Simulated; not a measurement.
**SnS (Cmcm, No. 63, 4 atoms in the cell; start mp-559676; a measured phase of this formula has another space group)**

Method: PBE-D3(BJ) (PAW).

Cell: relaxed at this level.

For SnS (Cmcm, No. 63, 4 atoms in the cell; start mp-559676; a measured phase of this formula has another space group), the interlayer binding energy is 36.7 meV/Å². The layer repeat distance is 5.673 Å.

Note: the relaxation could not lower the start's symmetry, so the cell can be a saddle point above a distorted one.

Spin–orbit coupling is not included.

Computed values are for the static lattice.

A start named mp-… is a Materials Project structure, which need not be a measured phase.
